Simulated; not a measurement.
Start from Sn in the diamond structure (space group Fd-3m, No. 227; a = 6.566 Å). Axes: x, y, z lie along the cube axes.

Method: r2SCAN/PAW, no SOC.

Base values:

```
Quantity                        Result
-----------------------------  -------
Pressure                       0.0 GPa
Shortest interatomic distance  2.843 Å
```

Modification: the cell is stretched by 1.50 % along z with no lateral relaxation; the atoms relax in the strained cell.

Q: What happens to the pressure and shortest interatomic distance?

A: The pressure (mean of the normal stresses, compression positive) goes from zero to -0.6 GPa; the shortest interatomic distance goes up by 0.0143 Å, from 2.843 Å to 2.858 Å.

Stability against distortions was not tested.
